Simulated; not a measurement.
Spinel ZnAl₂O₄ was calculated with PBEsol-D3(BJ) (PAW).

Settings: plane-wave cutoff 520 eV, 8×8×8 k mesh, Fermi–Dirac smearing 0.01 eV, scalar-relativistic PAW data made under PBE.

Shape and atoms are relaxed at each volume.

The direct gap at Γ against volume; x = 100 ln(V/9.306 Å³). One gap is withheld.

| V (Å³/atom) | x | gap (eV) |
|---|---|---|
| 8.934 | -4.08 | ? |
| 9.120 | -2.02 | 4.256 |
| 9.306 | 0.00 | 4.105 |
| 9.492 | 1.98 | 3.958 |
| 9.678 | 3.92 | 3.815 |

**Question.** Fit a straight line to the rows shown, give the volume deformation potential and predict the withheld gap.

**Answer.** Means of the 4 rows: x̄ = 0.970, ȳ = 4.0335 eV. Σ(x − x̄)(y − ȳ) = -1.4555 and Σ(x − x̄)² = 19.604, so the slope is -0.0742 eV per unit of x, and dE_g/d ln V = -7.4 eV. At x = -4.08: 4.0335 + (-0.0742) × (-4.08 − (0.970)) = 4.408 eV. The run gives 4.412 eV, 0.004 eV above the line.

Note: the bulk modulus comes from volumes at which shape and atoms were relaxed.
